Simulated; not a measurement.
A computed series for BP: response to strain

The parent structure is BP in the zinc blende structure (space group F-43m, No. 216; a = 4.537 Å).

Strains are applied to the cell and any free atomic positions relax.

Method: r2SCAN, scalar-relativistic without spin-orbit coupling.

Candidates:
(a) isotropic strain −1.50 %
(b) isotropic strain −0.50 %
(c) isotropic strain −3.00 %
(d) isotropic strain −2.00 %

Notes on the quantities. energy relative to the base: free energy F.

Problem. Order them by energy relative to the base, highest first.

Solution. (c) isotropic strain −3.00 % (+54 meV/atom), (d) isotropic strain −2.00 % (+23 meV/atom), (a) isotropic strain −1.50 % (+13 meV/atom), (b) isotropic strain −0.50 % (+1.4 meV/atom)

No phonon test of stability was made.
